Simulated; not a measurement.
# A computed series for TiO2: response to strain

The reference is TiO2 in the anatase structure (space group I4_1/amd, No. 141; a = 3.799 Å, c = 9.701 Å). Axes: x, y, z lie along a, b, c of the conventional cell.

Strains are applied to the cell and any free atomic positions relax; under biaxial strain the out-of-plane vector relaxes too.

All numbers come from Kohn–Sham DFT with the PBE functional, run with PAW and 420 eV plane waves, scalar-relativistic without spin-orbit coupling.

Candidates:
(a) biaxial strain +1.35 %, plane normal [001], relaxed out of plane
(b) biaxial strain −2.55 %, plane normal [001], relaxed out of plane
(c) biaxial strain +0.84 %, plane normal [001], relaxed out of plane

Question: Order them by out-of-plane strain, highest first.

Answer: (b) biaxial strain −2.55 %, plane normal [001], relaxed out of plane (+4.13 %), (c) biaxial strain +0.84 %, plane normal [001], relaxed out of plane (-1.20 %), (a) biaxial strain +1.35 %, plane normal [001], relaxed out of plane (-1.88 %)

Stability against distortions was not tested. All final runs are without spin polarisation.
